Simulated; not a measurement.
Structures of equal composition on the (000-1) surface of wurtzite AlN (N plane on top): 2x2 Al adatom at H3; 2x2 Al adatom at T1; 2x2 Al adatom at T4. The slabs share one bottom face, and each structure is named by its start. These are constructed structures in small cells; real faces may alloy, dewet or reconstruct in larger ones, and not all known structures of the face are among them. Slabs of about 13 Å with all that they carry, Fermi-Dirac smearing of 0.025 eV. Bottom of the slabs: H caps on 3 of 4 sites. Gaps are those of the whole polar slab, with both faces and the field across it, not of the top face alone. Relaxed from the named starts with such symmetry as they have, on meshes of like density; energies extrapolated to zero smearing; no spin-orbit coupling, no U. Spin-polarised runs, if any, are marked in brackets, and their order is one that fits the cell; the others ran without spin. Where a second, spin-polarised start was run, the lower counts.

Host crystal: wurtzite AlN, with a band gap (PBE, scalar-relativistic without spin-orbit coupling).

The numbers are results of r2SCAN, at the PBE geometry (plane waves to 500 eV, PAW), not measurements.

Rank these by energy per 1x1 cell (lowest first), as r2SCAN, at the PBE geometry gives it.

2x2 Al adatom at H3 (0.000 eV, gap 0.54 eV on the mesh), 2x2 Al adatom at T4 (0.485 eV, a narrow gap of 0.10 eV by band count), 2x2 Al adatom at T1 (0.912 eV, a narrow gap of 0.05 eV by band count)
